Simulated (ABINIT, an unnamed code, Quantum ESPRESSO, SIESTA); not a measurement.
ZrN (Fm-3m, 2 atoms in the cell) computed with different codes at matched settings

Self-consistent single point.

```xyz
2
Lattice="0.0000 2.2900 2.2900 2.2900 0.0000 2.2900 2.2900 2.2900 0.0000" Properties=species:S:1:pos:R:3 pbc="T T T"
Zr     0.0000     0.0000     0.0000
N      2.2900     2.2900     2.2900
```

Shared settings, as the unnamed code writes them: kpoints.mp_grid.grid = 12 12 12; scf.occupations.method = fermi_dirac; scf.occupations.width = 0.1 eV. Potentials and cutoffs stand in the table.

| code | model | pressure (GPa) | cutoff |
|---|---|---|---|
| Quantum ESPRESSO | LDA (PZ), GBRV 1.5 ultrasoft (LDA) pseudopotentials | -9.45 | 40 Ry |
| unnamed code | LDA (PW92), default PAW files made with PBE | -10.07 | 420 eV |
| SIESTA | LDA PW92, numerical atomic orbitals DZP, PseudoDojo LDA standard norm-conserving potentials (rewritten from UPF to PSML) | -7.62 | grid 350 Ry |
| ABINIT | LDA (PW92), PAW (JTH v2.0 LDA PAW) | -9.87 | 52 Ry |

The spread over the programs that give each value: pressure within 2.45 GPa.

SIESTA uses small atom-centred bases, whose incompleteness enters pressures, forces and empty levels differently from a plane-wave cutoff. The unnamed code's pressure is given at a fixed set of plane waves, as the other plane-wave codes print theirs; with its correction for the finite basis it is -9.58 GPa (the shift of 0.49 GPa shows how far the cutoff is from converged). The same LDA comes in different parametrisations, which differ slightly. In the pressure, SIESTA (by 2.24) lies more than 1 GPa from the median of the plane-wave programs.

The starting cell has typed, rounded lattice constants, without a prior relaxation at this level.

Left out of this page: GPAW, Elk and FLEUR (not drawn, or without a comparable value).

Keys are those of the unnamed code.
